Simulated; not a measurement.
We consider TeO₂ (P4₁2₁2, No. 92), described by r²SCAN (plane waves, PAW).

Run with plane-wave cutoff 560 eV, 8×8×6 k mesh (along the axes of the cell as run), Fermi–Dirac smearing 0.01 eV, scalar-relativistic PAW data made under PBE.

Cell (relaxed at this level):

O₂Te has the tetragonal space group P4₁2₁2 (No. 92), Pearson symbol tP12. Cell: a = b = 4.8451 Å, c = 7.7060 Å, α = β = γ = 90.00°. Te on 4a has 2 O at 1.882 Å and 2 O at 2.125 Å. O on 8b is surrounded by 1 Te at 1.882 Å and 1 Te at 2.125 Å (bent). (Neighbours: up to the widest gap in distance over summed covalent radii, below 1.35, at either atom.)

Estimate the band gap and Γ–Γ gap that the calculation returns.


- band gap = 3.45 eV (on the SCF k mesh)
- Γ–Γ gap = 3.88 eV

Spin–orbit coupling is not included.

The computed numbers hold no vibrational or temperature effects.

It cost very roughly 8 core-minutes of CPU time.
